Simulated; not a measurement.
An input for Sn 12R (hcch) (a stacking that need not occur in nature):

Input:
```yaml
crystal:
  lattice:
    - [4.707258579, -0.000000028, 0.000000019]
    - [-2.353629264, 4.076605528, 0.000000007]
    - [0.000000184, 0.000000184, 46.121526346]
  atoms:
    - { symbol: Sn, position: [0.0, 0.0, 0.0] }
    - { symbol: Sn, position: [0.0, 0.0, 0.0625] }
    - { symbol: Sn, position: [0.6666667, 1.3333333, 0.0833333] }
    - { symbol: Sn, position: [0.6666667, 1.3333333, 0.1458333] }
    - { symbol: Sn, position: [0.3333333, 0.6666667, 0.1666667] }
    - { symbol: Sn, position: [0.3333333, 0.6666667, 0.2291667] }
    - { symbol: Sn, position: [0.0, 0.0, 0.25] }
    - { symbol: Sn, position: [0.0, 0.0, 0.3125] }
    - { symbol: Sn, position: [0.3333333, 0.6666667, 0.3333333] }
    - { symbol: Sn, position: [0.3333333, 0.6666667, 0.3958333] }
    - { symbol: Sn, position: [0.0, 0.0, 0.4166667] }
    - { symbol: Sn, position: [0.0, 0.0, 0.4791667] }
    - { symbol: Sn, position: [0.6666667, 1.3333333, 0.5] }
    - { symbol: Sn, position: [0.6666667, 1.3333333, 0.5625] }
    - { symbol: Sn, position: [0.3333333, 0.6666667, 0.5833333] }
    - { symbol: Sn, position: [0.3333333, 0.6666667, 0.6458333] }
    - { symbol: Sn, position: [0.6666667, 1.3333333, 0.6666667] }
    - { symbol: Sn, position: [0.6666667, 1.3333333, 0.7291667] }
    - { symbol: Sn, position: [0.3333333, 0.6666667, 0.75] }
    - { symbol: Sn, position: [0.3333333, 0.6666667, 0.8125] }
    - { symbol: Sn, position: [0.0, 0.0, 0.8333333] }
    - { symbol: Sn, position: [0.0, 0.0, 0.8958333] }
    - { symbol: Sn, position: [0.6666667, 1.3333333, 0.9166667] }
    - { symbol: Sn, position: [0.6666667, 1.3333333, 0.9791667] }
basis:
  ecutwfc: 420
  ecutrho_ratio: 4
  xc_grid: 2
kpoints:
  mp_grid: { grid: [12, 12, 2] }
hamiltonian:
  xc: pbe
  dispersion: none
  pseudopotentials: { kind: paw }
scf:
  n_extra_bands: 23
  occupations: { method: fermi_dirac, width: 0.01 }
output:
  forces: true
  stress: true
  eigenstates:
    kpoints:
      - [0, 0, 0]
      - [0.5, 0, 0]
      - [0.5, 0, 0.5]
      - [0.0, 0.0, 0.0]
      - [0.033333, 0.0, 0.0]
      - [0.066667, 0.0, 0.0]
      - [0.1, 0.0, 0.0]
      - [0.133333, 0.0, 0.0]
      - [0.166667, 0.0, 0.0]
      - [0.2, 0.0, 0.0]
      - [0.233333, 0.0, 0.0]
      - [0.266667, 0.0, 0.0]
      - [0.3, 0.0, 0.0]
      - [0.333333, 0.0, 0.0]
      - [0.366667, 0.0, 0.0]
      - [0.4, 0.0, 0.0]
      - [0.433333, 0.0, 0.0]
      - [0.466667, 0.0, 0.0]
      - [0.5, 0.0, 0.0]
      - [0.479167, 0.041667, 0.0]
      - [0.458333, 0.083333, 0.0]
      - [0.4375, 0.125, 0.0]
      - [0.416667, 0.166667, 0.0]
      - [0.395833, 0.208333, 0.0]
      - [0.375, 0.25, 0.0]
      - [0.354167, 0.291667, 0.0]
      - [0.333333, 0.333333, 0.0]
      - [0.314815, 0.314815, 0.0]
      - [0.296296, 0.296296, 0.0]
      - [0.277778, 0.277778, 0.0]
      - [0.259259, 0.259259, 0.0]
      - [0.240741, 0.240741, 0.0]
      - [0.222222, 0.222222, 0.0]
      - [0.203704, 0.203704, 0.0]
      - [0.185185, 0.185185, 0.0]
      - [0.166667, 0.166667, 0.0]
      - [0.148148, 0.148148, 0.0]
      - [0.12963, 0.12963, 0.0]
      - [0.111111, 0.111111, 0.0]
      - [0.092593, 0.092593, 0.0]
      - [0.074074, 0.074074, 0.0]
      - [0.055556, 0.055556, 0.0]
      - [0.037037, 0.037037, 0.0]
      - [0.018519, 0.018519, 0.0]
      - [0.0, 0.0, 0.0]
      - [0.0, 0.0, 0.5]
      - [0.03125, 0.0, 0.5]
      - [0.0625, 0.0, 0.5]
      - [0.09375, 0.0, 0.5]
      - [0.125, 0.0, 0.5]
      - [0.15625, 0.0, 0.5]
      - [0.1875, 0.0, 0.5]
      - [0.21875, 0.0, 0.5]
      - [0.25, 0.0, 0.5]
      - [0.28125, 0.0, 0.5]
      - [0.3125, 0.0, 0.5]
      - [0.34375, 0.0, 0.5]
      - [0.375, 0.0, 0.5]
      - [0.40625, 0.0, 0.5]
      - [0.4375, 0.0, 0.5]
      - [0.46875, 0.0, 0.5]
      - [0.5, 0.0, 0.5]
      - [0.481481, 0.037037, 0.5]
      - [0.462963, 0.074074, 0.5]
      - [0.444444, 0.111111, 0.5]
      - [0.425926, 0.148148, 0.5]
      - [0.407407, 0.185185, 0.5]
      - [0.388889, 0.222222, 0.5]
      - [0.37037, 0.259259, 0.5]
      - [0.351852, 0.296296, 0.5]
      - [0.333333, 0.333333, 0.5]
      - [0.315789, 0.315789, 0.5]
      - [0.298246, 0.298246, 0.5]
      - [0.280702, 0.280702, 0.5]
      - [0.263158, 0.263158, 0.5]
      - [0.245614, 0.245614, 0.5]
      - [0.22807, 0.22807, 0.5]
      - [0.210526, 0.210526, 0.5]
      - [0.192982, 0.192982, 0.5]
      - [0.175439, 0.175439, 0.5]
      - [0.157895, 0.157895, 0.5]
      - [0.140351, 0.140351, 0.5]
      - [0.122807, 0.122807, 0.5]
      - [0.105263, 0.105263, 0.5]
      - [0.087719, 0.087719, 0.5]
      - [0.070175, 0.070175, 0.5]
      - [0.052632, 0.052632, 0.5]
      - [0.035088, 0.035088, 0.5]
      - [0.017544, 0.017544, 0.5]
      - [0.0, 0.0, 0.5]
      - [0.5, 0.0, 0.5]
      - [0.5, 0.0, 0.0]
      - [0.333333, 0.333333, 0.0]
      - [0.333333, 0.333333, 0.5]
    e_range: [-5.0, 12.0]
    localisation: true
relax:
  f_tol: 0.01
  max_steps: 60
  cell: { stress_tol: 0.03 }
```

These are PBE (plane waves to 420 eV, PAW) values and carry that method's errors. Spin–orbit coupling is left out. Its k-point mesh 12×12×2, Fermi–Dirac width 0.01 eV.

Problem. Write the closing report of this run, without the band table and long remarks, to eight decimals at most.

Solution. 
```
SCF converged after 5 iterations
Free energy (F): -144580.899161 eV
Harris-Foulkes:  -144580.899161 eV  (|F-HF|=0.00e0)
Internal energy: -144580.898614 eV  (E = F + TS)
E sigma→0 (E₀):  -144580.898887 eV
Entropy (-TS):   -0.000546 eV (-0.023 meV/atom)
Fermi energy:    6.957917 eV
--- Per-component energies (eV) ---
  E_band       = -3235.325498
  E_kinetic    = 4476.750970
  E_local      = -28744.007977  (includes V_loc(G=0)·N_el)
  E_nonlocal   = -769.598346
  E_hartree    = 16332.461872
  E_xc         = -9161.259499
  E_vxc        = -2281.381970  (∫ρ·V_xc dr)
  E_paw        = -99305.020745  (= ΣΔE_a)
  E_vpaw       = -8582.012161  (= ΣTr[D̂ρ^β])
  E_aug_tail   = -0.000010  (compensation charges beyond the density's cutoff)
  E_ewald      = -27410.224880
  E_smearing   = -0.000546  (= −TS)
  E_closure    = 0.000000  (closes the sum)
  Σ components = -144580.899161   (vs F -144580.899161, Δ=0.00e0)
--- Forces (eV/Å), atoms counted from 1 ---
  atom   1  Sn    0.00000000    0.00000000     0.00370854
  atom   2  Sn     0.00000000     0.00000000    -0.00128324
  atom   3  Sn     0.00000000     0.00000000    -0.00107323
  atom   4  Sn    0.00000000    0.00000000     0.00390736
  atom   5  Sn     0.00000000     0.00000000    -0.00390736
  atom   6  Sn    0.00000000    0.00000000     0.00107323
  atom   7  Sn    0.00000000    0.00000000     0.00128324
  atom   8  Sn     0.00000000     0.00000000    -0.00370854
  atom   9  Sn    0.00000000    0.00000000     0.00370854
  atom  10  Sn     0.00000000     0.00000000    -0.00128324
  atom  11  Sn     0.00000000     0.00000000    -0.00107323
  atom  12  Sn    0.00000000    0.00000000     0.00390736
  atom  13  Sn     0.00000000     0.00000000    -0.00390736
  atom  14  Sn    0.00000000    0.00000000     0.00107323
  atom  15  Sn    0.00000000    0.00000000     0.00128324
  atom  16  Sn     0.00000000     0.00000000    -0.00370854
  atom  17  Sn    0.00000000    0.00000000     0.00370854
  atom  18  Sn     0.00000000     0.00000000    -0.00128324
  atom  19  Sn     0.00000000     0.00000000    -0.00107323
  atom  20  Sn    0.00000000    0.00000000     0.00390736
  atom  21  Sn     0.00000000     0.00000000    -0.00390736
  atom  22  Sn    0.00000000    0.00000000     0.00107323
  atom  23  Sn    0.00000000    0.00000000     0.00128324
  atom  24  Sn     0.00000000     0.00000000    -0.00370854
  max |Σ_I F_I| component: 5.55e-17 eV/Å
--- Stress (GPa, compression-positive) ---
       -0.002446      0.000000       0.000000
        0.000000      -0.002446       0.000000
        0.000000       0.000000      -0.010099
  P = ⅓ Tr σ = -0.0050 GPa (-0.050 kbar)
--- Relaxed structure (3 steps of the walk, 2 accepted, 1 SCFs on fresh bases) ---
  F+E_penalty+E_count = -144580.89916058 eV   max|allowed force component| = 3.907e-3 eV/Å   (the final SCF, on the basis selected at the relaxed cell)
  cell:  # Å, volume = 882.6453 Å³
    - [4.69874134, -2.86704620e-8, 0.0]
    - [-2.34937064, 4.06922938, 0.0]
    - [-1.08157854e-9, -1.33929293e-9, 46.16283846]
  atoms:
    - { symbol: Sn, position: [0.0, 0.0, 5.37522326e-6] }
    - { symbol: Sn, position: [0.0, 0.0, 0.06272839] }
    - { symbol: Sn, position: [0.66666667, 1.33333333, 0.08355411] }
    - { symbol: Sn, position: [0.66666667, 1.33333333, 0.14585260] }
    - { symbol: Sn, position: [0.33333333, 0.66666667, 0.16664740] }
    - { symbol: Sn, position: [0.33333333, 0.66666667, 0.22894589] }
    - { symbol: Sn, position: [0.0, 0.0, 0.24977161] }
    - { symbol: Sn, position: [0.0, 0.0, 0.31249462] }
    - { symbol: Sn, position: [0.33333333, 0.66666667, 0.33333871] }
    - { symbol: Sn, position: [0.33333333, 0.66666667, 0.39606172] }
    - { symbol: Sn, position: [0.0, 0.0, 0.41688744] }
    - { symbol: Sn, position: [0.0, 0.0, 0.47918594] }
    - { symbol: Sn, position: [0.66666667, 1.33333333, 0.49998073] }
    - { symbol: Sn, position: [0.66666667, 1.33333333, 0.56227923] }
    - { symbol: Sn, position: [0.33333333, 0.66666667, 0.58310495] }
    - { symbol: Sn, position: [0.33333333, 0.66666667, 0.64582796] }
    - { symbol: Sn, position: [0.66666667, 1.33333333, 0.66667204] }
    - { symbol: Sn, position: [0.66666667, 1.33333333, 0.72939505] }
    - { symbol: Sn, position: [0.33333333, 0.66666667, 0.75022077] }
    - { symbol: Sn, position: [0.33333333, 0.66666667, 0.81251927] }
    - { symbol: Sn, position: [0.0, 0.0, 0.83331406] }
    - { symbol: Sn, position: [0.0, 0.0, 0.89561256] }
    - { symbol: Sn, position: [0.66666667, 1.33333333, 0.91643828] }
    - { symbol: Sn, position: [0.66666667, 1.33333333, 0.97916129] }
```

Cost: very roughly 40 core-minutes.
